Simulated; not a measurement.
## Ag, response to strain

The reference is Ag in the fcc (Cu type) structure (space group Fm-3m, No. 225; a = 4.1489 Å; relaxed with 0.1 eV smearing). Axes: x, y, z lie along the cube axes.

Strains are applied to the cell and any free atomic positions relax.

Levels (PAW, earlier PAW set): PBE (420 eV, scalar-relativistic without spin-orbit coupling); r2SCAN (500 eV, no SOC); PBE+SOC (420 eV, spin-orbit coupling included).

Pressures by level, all at the geometries relaxed with PBE:

| case | PBE | r2SCAN | PBE+SOC |
|---|---|---|---|
| base | 0.0 GPa | -3.0 GPa | -0.1 GPa |
| isotropic strain −2.46 % | 8.4 GPa | 5.0 GPa | 8.3 GPa |
| isotropic strain +1.46 % | -3.5 GPa | -6.2 GPa | -3.6 GPa |
| uniaxial strain ε_xx = +4.92 % | -3.7 GPa | -6.5 GPa | -3.9 GPa |
| tensor shear ε_yz = −1.59 % | 0.1 GPa | -2.9 GPa | 0.0 GPa |
| tensor shear ε_yz = −2.82 % | 0.3 GPa | -2.7 GPa | 0.2 GPa |

Single points use the geometry relaxed with PBE. Their cutoffs differ, which shifts pressures a little. Differences between runs with and without spin-orbit coupling are approximate. Stability against distortions was not tested.
